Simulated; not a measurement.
Amorphous films packed at random between the faces of a crystal slab, melted and quenched with the crystal held, annealed with its faces free and relaxed (PBE, scalar-relativistic without spin-orbit coupling (plane waves to 420 eV, PAW); meshes of 2 to 3 points along the faces, no dispersion term unless named). The films are of one kind on different crystals or faces, but their make-up isn't the same in all rows, so differences don't come from the crystal alone. The lateral cell is the crystal's; thickness and make-up of each film were chosen by hand. Each model is one small, fast-quenched sample with two interfaces. Bonds reach to the first minimum of each cell's pair distributions, and crystal and film are told by where an atom started.

```
model (film as packed)          crystal slab  electrons over formal charges, film as packed     quench by  bonds from crystal to film per nm²  gap of the cell (eV)  largest stress component (GPa)           spin
------------------------------  ------------  ---------------------------------------------  ------------  ----------------------------------  --------------------  ------------------------------  -------------
Hf36O72 on wurtzite GaN (0001)       Ga48N48                                             +0  ab initio MD                  Ga-O 5.6, N-Hf 5.6                  2.06                             0.7  not polarised
Hf39O80 on germanium (001)              Ge56                                             -4  ab initio MD                 Ge-O 5.3, Ge-Hf 2.6                  0.25                             0.5  not polarised
Hf30O62 on silicon (001)                Si64                                             -4  ab initio MD                 Si-O 6.3, Si-Hf 3.3                  0.77                             2.0  not polarised
Hf36O72 on silicon (110)                Si84                                             +0  ab initio MD                 Si-O 5.9, Si-Hf 2.0                  0.17                             2.7  not polarised
```

Counting all kinds, the bonds across the interface run from 11.1 per nm² (Hf36O72 on wurtzite GaN (0001)) down to 7.9 (Hf36O72 on silicon (110) and, to the digits shown, Hf39O80 on germanium (001)). The gap of the cell is the spacing of its highest filled and lowest empty level, wherever they lie. Spare oxygen (a negative count) can oxidise the crystal's faces, and a film that gives oxygen to them is left reduced; with one sample a row, no ranking of materials follows.
